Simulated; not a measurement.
```xyz
12
Lattice="4.3817 0.0000 0.0000 -2.1908 3.7946 0.0000 0.0000 0.0000 21.4644" Properties=species:S:1:pos:R:3 pbc="T T T"
Cd     0.0000     0.0000     0.0005
Se     0.0000     0.0000     2.6863
Cd     0.0000     5.0595     3.5766
Se     0.0000     5.0595     6.2603
Cd     0.0000     2.5297     7.1530
Se     0.0000     2.5297     9.8369
Cd     0.0000     0.0000    10.7327
Se     0.0000     0.0000    13.4184
Cd     0.0000     2.5297    14.3087
Se     0.0000     2.5297    16.9924
Cd     0.0000     5.0595    17.8852
Se     0.0000     5.0595    20.5690
```

Level of theory: PBE (plane waves to 420 eV, PAW). Scalar-relativistic, without spin–orbit coupling; PBE gaps are too small against experiment. Its k-point mesh 9×9×2, Fermi–Dirac width 0.01 eV.

Q: Which polytype is this, and how does it compare with the cubic form?

A: CdSe 6H (hcchcc), stacking ACBABC, hexagonality 33 %, space group P6_3mc (a stacking that need not occur in nature); +0.4 meV/atom against 3C, layer spacing over a = 0.8164 (ideal 0.8165), PBE gap 0.51 eV.
